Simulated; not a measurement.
```yaml
crystal:
  lattice:
    - [-2.85165, -1.64640, -4.66178]
    - [-2.85342, 4.94227, 0.00000]
    - [5.71123, 3.29738, -4.66820]
  atoms:
    - { symbol: La, position: [0.42972, 0.49875, 0.96627] }
    - { symbol: La, position: [0.93350, 0.00042, 0.46618] }
    - { symbol: La, position: [0.42972, 0.50125, 0.46627] }
    - { symbol: La, position: [0.93350, 0.99958, 0.96618] }
    - { symbol: W, position: [0.93232, 0.49976, 0.71535] }
    - { symbol: Mo, position: [0.43674, 0.00033, 0.22006] }
    - { symbol: W, position: [0.93232, 0.50024, 0.21535] }
    - { symbol: Mo, position: [0.43674, 0.99967, 0.72006] }
    - { symbol: N, position: [0.16613, 0.27626, 0.16794] }
    - { symbol: N, position: [0.66671, 0.77647, 0.66751] }
    - { symbol: N, position: [0.88877, 0.44660, 0.44599] }
    - { symbol: N, position: [0.39253, 0.94570, 0.94361] }
    - { symbol: N, position: [0.11321, 0.77659, 0.22202] }
    - { symbol: N, position: [0.61360, 0.27721, 0.72170] }
    - { symbol: N, position: [0.88877, 0.55340, 0.94599] }
    - { symbol: N, position: [0.39253, 0.05430, 0.44361] }
    - { symbol: N, position: [0.61360, 0.72279, 0.22170] }
    - { symbol: N, position: [0.11321, 0.22341, 0.72202] }
    - { symbol: N, position: [0.66671, 0.22353, 0.16751] }
    - { symbol: N, position: [0.16613, 0.72374, 0.66794] }
```

Methods: PBE (plane waves to 420 eV, PAW); PBE with spin-orbit coupling (plane waves to 420 eV, PAW); HSE06 (plane waves to 420 eV, PAW). Geometries and values that name no level are of the first. Values not marked SOC have no spin–orbit coupling; the runs are not spin-polarised. Its k-point mesh 4×4×3, Fermi–Dirac width 0.01 eV. HSE06 ran on meshes of its own (3×3×2); its edges and gaps are taken over the mesh and over extra points off it, mostly where PBE has its edges.

Q: Give the composition and order of this alloy cell, and its volume, bond lengths and gap.

A: A 20-atom cell of La(W,Mo)N3 started in the polar rhombohedral perovskite structure, site fractions W 0.500, Mo 0.500, short-range order -0.33 in the first shell of the mixed sites (0 is random, a negative value favours unlike neighbours), space group Pc at the end.
The volume per atom is 13.16 Å³ and the La–N bonds comes out as 2.873 Å on average, from 2.555 to 3.188 (48). The La–Mo bonds comes out as 3.496 Å on average, from 3.465 to 3.531 (16) and the La–W bonds is 3.496 Å on average, from 3.478 to 3.511 (16). The N–W bonds is 2.055 Å on average, from 1.886 to 2.223 (12), the check of the structure type comes out as not passed: over a tenth of the atoms count other neighbours than the ideal type within 1.2 times their shortest bond (scaled by covalent radii), so no mixing enthalpy is given and the PBE gap over the mesh and listed points off it is 1.20 eV. The HSE06 gap (3×3×2 mesh) comes out as 1.95 eV and the PBE+SOC gap over the mesh and listed points off it is 1.16 eV.
